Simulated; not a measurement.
The parent structure is BaTe in the rock salt structure (space group Fm-3m, No. 225; a = 7.064 Å). Axes: x, y, z lie along the cube axes.

All numbers come from PBE (PAW; 420 eV plane waves; spin-orbit coupling left out).

For the base:

The band gap is 1.66 eV.

Modification: biaxial strain −2.50 %, plane normal [111], relaxed out of plane (Cartesian); in-plane vectors clamped, the third vector and the atoms free.

**Question.** How does this affect the energy relative to the base, band gap and in-plane stress?

**Answer.** The energy increases by 7.9 meV/atom; the band gap falls by 0.12 eV, from 1.66 eV to 1.54 eV; the mean in-plane stress (compression positive) is +1.2 GPa.

Spin-orbit coupling, missing from the scalar runs, can matter with Te. No phonon test of stability was made.
